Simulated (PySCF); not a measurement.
PySCF 2.14.0, HF/def2-svpd: La(F)(Cl)2 ([F][La]([Cl])[Cl]), 4 atoms. The geometry is a generated start, not checked to be a minimum at this level.

```yaml
task: energy
method: hf
basis: def2-svpd
mol.max_memory: 7000 MB
mf.init_guess: minao (default)
mf.DIIS: CDIIS (default)
mf.diis_space: 8 (default)
mf.conv_tol: 1e-09 (default)
effective_core_potentials: those of the basis set, past Kr
basis functions (reference run): 112
```

```xyz
4

La    -0.2569    -0.7985    -0.4679
F      1.7045    -0.4268    -0.2816
Cl    -0.6958    -0.3106     1.9364
Cl    -0.7518     1.5359    -1.1869
```
Charge 0, spin multiplicity 1.

The reference run uses exact four-centre integrals. Each setting ran once; only counts and results are compared.

Settings tried, all else as in the reference:
- density fitting
- COSX exchange (sgx_fit, pjs) with fitted J, mf.with_df.grids_level_i = 1, mf.with_df.grids_level_f = 1
- COSX exchange (sgx_fit, pjs) with fitted J, mf.with_df.grids_level_i = 1, mf.with_df.grids_level_f = 4
- COSX exchange (sgx_fit, pjs) with fitted J, mf.with_df.grids_level_i = 1, mf.with_df.grids_level_f = 2 (default)
- COSX exchange (sgx_fit, pjs) with fitted J, mf.with_df.grids_level_i = 1, mf.with_df.grids_level_f = 3
- density fitting of J alone, exact K
- density fitting, auxbasis = def2-universal-jfit
- density fitting, auxbasis = autoaux

Question: Which of these stay within 1.0 meV/atom in energy of the reference run?

Answer: Within it: density fitting of J alone, exact K; COSX exchange (sgx_fit, pjs) with fitted J, mf.with_df.grids_level_i = 1, mf.with_df.grids_level_f = 4; COSX exchange (sgx_fit, pjs) with fitted J, mf.with_df.grids_level_i = 1, mf.with_df.grids_level_f = 3; density fitting, auxbasis = autoaux; COSX exchange (sgx_fit, pjs) with fitted J, mf.with_df.grids_level_i = 1, mf.with_df.grids_level_f = 2 (default). At the edge (between 0.75 and 1.33 times the tolerance): density fitting. Outside: COSX exchange (sgx_fit, pjs) with fitted J, mf.with_df.grids_level_i = 1, mf.with_df.grids_level_f = 1; density fitting, auxbasis = def2-universal-jfit.

```csv
setting,energy against the reference
"density fitting of J alone, exact K",−0.30 meV/atom
"COSX exchange (sgx_fit, pjs) with fitted J, mf.with_df.grids_level_i = 1, mf.with_df.grids_level_f = 4",−0.33 meV/atom
"COSX exchange (sgx_fit, pjs) with fitted J, mf.with_df.grids_level_i = 1, mf.with_df.grids_level_f = 3",−0.38 meV/atom
"density fitting, auxbasis = autoaux",+0.41 meV/atom
"COSX exchange (sgx_fit, pjs) with fitted J, mf.with_df.grids_level_i = 1, mf.with_df.grids_level_f = 2 (default)",−0.71 meV/atom
density fitting,+0.89 meV/atom
"COSX exchange (sgx_fit, pjs) with fitted J, mf.with_df.grids_level_i = 1, mf.with_df.grids_level_f = 1",+9.3 meV/atom
"density fitting, auxbasis = def2-universal-jfit",+28000 meV/atom
```

Total energies are compared; such shifts often cancel in part in energy differences. sgx_fit (COSX, pjs=True) fits J as well, so its difference is the sum of the grid's shift in exchange and the fit's in Coulomb. def2-universal-jfit is made for Coulomb alone and misses functions that exchange needs. No test of the SCF solution's stability was run. Also tried and not ranked: density fitting, auxbasis = def2-universal-jkfit (same energy as a listed run). The tolerance is a choice made for this comparison.
